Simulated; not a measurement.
Abridged output:

```
Pseudopotential: W, paw, valence charge 14
Pseudopotential: Os, paw, valence charge 16
Crystal: 6 atoms, lattice volume = 87.641 Å³
Basis set: ecut = 420 eV, 1707 PW (Γ), exchange–correlation on 40×40×180 points (8 copies of the dense FFT grid, shifted against one another)
Bands: 56, of which v1, the nominal top of the filled ones, is band 46 counted from 1 (45 counted from 0)
Symmetry: 24 space group operations
k-points: 120 of 1444
Functional: x = pbe(κ = 0.804, μ = 0.2195149727645171), c = pbe(β = 0.06672455060314922)
SCF iter   1: F=—  HF=-66320.391505 eV  |F-HF|=—  |Δ(HF+E_count)|=         —  Δρ=6.25e-2  dr2=6.62e0  ethr=3.10e-3  ⟨swp⟩=5.5  Hψ=20964  notcnv=0  defer=1
SCF iter   2: F=—  HF=-66319.530160 eV  |F-HF|=—  |Δ(HF+E_count)|=   8.61e-1  Δρ=3.72e-2  dr2=2.49e0  ethr=3.10e-3  ⟨swp⟩=2.0  Hψ=8663  notcnv=0  defer=197
SCF 1 converged in 8 iterations: F = -66319.107207 eV  dr2 = 2.57e-10
SCF converged after 8 iterations
Free energy (F): -66319.107207 eV
Internal energy: -66319.070437 eV  (E = F + TS)
E sigma→0 (E₀):  -66319.088822 eV
Entropy (-TS):   -0.036771 eV (-6.128 meV/atom)
Fermi energy:    24.342477 eV
  E_disp       = -4.002110  (pairwise vdW)
--- Forces (eV/Å), atoms counted from 1 ---
  atom   1  W      0.00000000     0.00000000     0.00000000
  atom   2  W      0.00000000     0.00000000    -0.00000000
  atom   3  Os    -0.00000000    -0.00000000     0.00045966
  atom   4  Os     0.00000000     0.00000000     0.00045966
  atom   5  Os     0.00000000     0.00000000    -0.00045966
  atom   6  Os     0.00000000    -0.00000000    -0.00045966
--- Stress (GPa, compression-positive) ---
       -0.003288       0.000000      -0.000000
        0.000000      -0.003288       0.000000
       -0.000000       0.000000       0.000368
  P = ⅓ Tr σ = -0.0021 GPa (-0.021 kbar)
```

Problem. What was computed, and what are the main results?

Solution. Os2W, 6 atoms in the cell, with Kohn–Sham DFT with the PBE-D3(BJ) functional, run with PAW and 420 eV plane waves, no SOC, earlier PAW set. The last SCF converged to F = -66319.107207 eV, or -11053.1845 eV per atom, at a pressure of 0.00 GPa. The total energy compares only with runs of the same code, potentials and settings.

No phonon test of stability was made. All final runs are without spin polarisation. The cell was made from WS2 by this change: S → Os; the result is a hypothetical phase, not in the database extracts checked. Os2W changed shape or symmetry markedly on relaxing and may have left the parent's structure type.
